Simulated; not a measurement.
Functionals compared on a constructed model of the (111) surface of silicon, (√3x√3)R30° Au adatom at T4 (bottom of the slab: 3 H on 3 bottom sites), in the program (plane waves, PAW). The structure was relaxed with PBE; the other rows are single points on it. Cutoff 420 eV (500 eV for r2SCAN).

Slab: 28 atoms, 13.5 Å thick at the start with caps and adatoms (thin: gaps and levels are the slab's own); k 5x5x1, smearing 0.025 eV, dipole-corrected; 6 atoms held, the rest relaxed; held to the start's symmetry, so lower structures may exist; no spin (no spin-polarised run to compare, though such a face may carry moments), no spin-orbit, no U. The slab shows no gap on its mesh. In PBE it is, or lies within 0.01 eV a 1x1 cell of, the lowest of the 2 structures of its composition computed so far; subsurface sites and larger cells were not tried. These notes are the PBE run's.

| functional | work function of the top face (eV) | rough cost of the single point |
|---|---|---|
| PBE | 4.77 | – |
| r2SCAN | 4.82 | about 90 core-seconds (a rough figure) |

The program is a code for electronic structure.
